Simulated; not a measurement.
Electronic density of states of amorphous Al28O42Ti, density 3.15 g/cm³, on a 2×2×2 Γ-centred mesh with a Gaussian width of 0.1 eV; energies count from the Fermi level, whose place inside the gap is arbitrary. Cell and mesh are small, so fine structure isn't converged. These are PBE, scalar-relativistic without spin-orbit coupling (plane waves to 420 eV, PAW) values and carry that method's errors. Sampling: a 2×2×2 Γ-centred mesh; Fermi-Dirac width 0.02 eV; no spin polarisation, so any moments of the left-over electrons, which could shift the levels near the Fermi energy, were not tried. The usual formal charges leave 4 electrons over, so the level spacing at the Fermi energy parts defect or band states and needn't be the band gap. The left-over electrons fill two narrow levels between the valence band and the Fermi energy. The spacing at the Fermi energy is comparable to the bands' dispersion over the mesh, so it is a value of this cell and mesh.

The cell was made by melting and quenching with the CHGNet potential and then relaxed with DFT. O atoms were pushed apart under 1.9 Å during the dynamics, to hinder bonds among them. The hot cell started wider than the set density and was brought back towards it in steps. It is the lowest in DFT energy of 2 quenches. It is a model cell: composition and starting density were chosen by hand, and all elements were melted together. No dispersion term was used. Its density started from a set value of 3.15 and ended at 3.15 g/cm³. The quench (nominally 410 K/ps over its main leg) was far faster than any real one, so the model tends to hold more defects than a real film. Values belong to this one cell and scatter from quench to quench. The volume was held where the preparation left it, at a PBE pressure of 2.5 GPa. Stress components on the final sampling reach 5.3 GPa. On a 2×2×2 Γ-centred mesh force components of up to 0.28 eV/Å stay, since the relaxation ran on the zone centre alone.

(E - EF (eV), states/(eV atom)): (-12.00, 0.00); (-11.90, 0.00); (-11.80, 0.00); (-11.70, 0.00); (-11.60, 0.00); (-11.50, 0.00); (-11.40, 0.00); (-11.30, 0.00); (-11.20, 0.00); (-11.10, 0.00); (-11.00, 0.00); (-10.90, 0.00); (-10.80, 0.00); (-10.70, 0.00); (-10.60, 0.00); (-10.50, 0.00); (-10.40, 0.00); (-10.30, 0.00); (-10.20, 0.00); (-10.10, 0.00); (-10.00, 0.00); (-9.90, 0.01); (-9.80, 0.09); (-9.70, 0.21); (-9.60, 0.21); (-9.50, 0.22); (-9.40, 0.28); (-9.30, 0.30); (-9.20, 0.32); (-9.10, 0.39); (-9.00, 0.37); (-8.90, 0.37); (-8.80, 0.38); (-8.70, 0.36); (-8.60, 0.42); (-8.50, 0.41); (-8.40, 0.43); (-8.30, 0.39); (-8.20, 0.38); (-8.10, 0.40); (-8.00, 0.43); (-7.90, 0.43); (-7.80, 0.51); (-7.70, 0.52); (-7.60, 0.54); (-7.50, 0.54); (-7.40, 0.50); (-7.30, 0.53); (-7.20, 0.54); (-7.10, 0.55); (-7.00, 0.60); (-6.90, 0.65); (-6.80, 0.67); (-6.70, 0.66); (-6.60, 0.65); (-6.50, 0.63); (-6.40, 0.58); (-6.30, 0.60); (-6.20, 0.62); (-6.10, 0.63); (-6.00, 0.63); (-5.90, 0.62); (-5.80, 0.64); (-5.70, 0.67); (-5.60, 0.67); (-5.50, 0.68); (-5.40, 0.67); (-5.30, 0.69); (-5.20, 0.75); (-5.10, 0.77); (-5.00, 0.74); (-4.90, 0.69); (-4.80, 0.67); (-4.70, 0.65); (-4.60, 0.62); (-4.50, 0.61); (-4.40, 0.67); (-4.30, 0.69); (-4.20, 0.74); (-4.10, 0.68); (-4.00, 0.60); (-3.90, 0.62); (-3.80, 0.63); (-3.70, 0.54); (-3.60, 0.46); (-3.50, 0.50); (-3.40, 0.35); (-3.30, 0.18); (-3.20, 0.19); (-3.10, 0.25); (-3.00, 0.23); (-2.90, 0.06); (-2.80, 0.00); (-2.70, 0.00); (-2.60, 0.00); (-2.50, 0.00); (-2.40, 0.00); (-2.30, 0.00); (-2.20, 0.00); (-2.10, 0.00); (-2.00, 0.00); (-1.90, 0.02); (-1.80, 0.07); (-1.70, 0.10); (-1.60, 0.07); (-1.50, 0.02); (-1.40, 0.00); (-1.30, 0.00); (-1.20, 0.00); (-1.10, 0.00); (-1.00, 0.00); (-0.90, 0.00); (-0.80, 0.00); (-0.70, 0.00); (-0.60, 0.00); (-0.50, 0.01); (-0.40, 0.03); (-0.30, 0.07); (-0.20, 0.09); (-0.10, 0.06); (0.00, 0.05); (0.10, 0.12); (0.20, 0.11); (0.30, 0.09); (0.40, 0.15); (0.50, 0.06); (0.60, 0.00); (0.70, 0.00); (0.80, 0.00); (0.90, 0.00); (1.00, 0.05); (1.10, 0.14); (1.20, 0.09); (1.30, 0.04); (1.40, 0.09); (1.50, 0.16); (1.60, 0.17); (1.70, 0.12); (1.80, 0.08); (1.90, 0.07); (2.00, 0.10); (2.10, 0.14); (2.20, 0.16); (2.30, 0.19); (2.40, 0.24); (2.50, 0.18); (2.60, 0.13); (2.70, 0.12); (2.80, 0.08); (2.90, 0.07); (3.00, 0.12); (3.10, 0.16); (3.20, 0.16); (3.30, 0.15); (3.40, 0.21); (3.50, 0.28); (3.60, 0.26); (3.70, 0.23); (3.80, 0.27); (3.90, 0.22); (4.00, 0.22); (4.10, 0.26); (4.20, 0.27); (4.30, 0.26); (4.40, 0.24); (4.50, 0.28); (4.60, 0.26); (4.70, 0.29); (4.80, 0.33)

The level spacing at the Fermi energy on this mesh is 0.21 eV; the broadening fills part of it in the curve.
